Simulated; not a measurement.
AlN with two functionals, 4 layers

Start from AlN in the zinc blende structure (space group F-43m, No. 216; a = 4.403 Å). Axes: x, y, z lie along the cube axes.

(Cell as relaxed with PBE.)

Levels (PAW): PBE (420 eV, spin-orbit coupling left out); r2SCAN (500 eV, scalar-relativistic without spin-orbit coupling).

Each level relaxes its own structure.

```json
[
 {"base": "volume per atom", "PBE": "10.67 Å³", "r2SCAN": "10.43 Å³"},
 {"base": "lattice parameter a", "PBE": "4.403 Å", "r2SCAN": "4.370 Å"},
 {"base": "band gap", "PBE": "3.31 eV", "r2SCAN": "3.94 eV"}
]
```

The change: a free-standing slab of 4 layers (8 atoms, 2 a layer) is cut normal to [110], with 15 Å of vacuum and the in-plane cell held at bulk.

| quantity | PBE | r2SCAN |
|---|---|---|
| band gap | 2.45 eV | 3.01 eV |
| shift of the gap caused by the change | -0.86 eV | -0.93 eV |
| smallest direct gap | 2.67 eV | 3.24 eV |
| excess energy per area of both faces (slab less bulk energy over the cell's area: twice a surface energy) | 4.40 J/m² | 4.99 J/m² |
| shortest interatomic distance | 1.795 Å | 1.780 Å |

PBE's band gap lies 0.56 eV below r2SCAN's; PBE's shift of the gap caused by the change lies 0.07 eV above r2SCAN's; PBE's smallest direct gap lies 0.57 eV below r2SCAN's; PBE's excess energy per area of both faces lies 0.59 J/m² below r2SCAN's; PBE's shortest interatomic distance lies 0.015 Å above r2SCAN's (0.8 %). Neither level is exact; r2SCAN is the comparison here, not a measurement.

The excess energy carries the mismatch between the slab's and the bulk's meshes. No phonon test of stability was made. This is not the structure that AlN has at room temperature and ambient pressure.
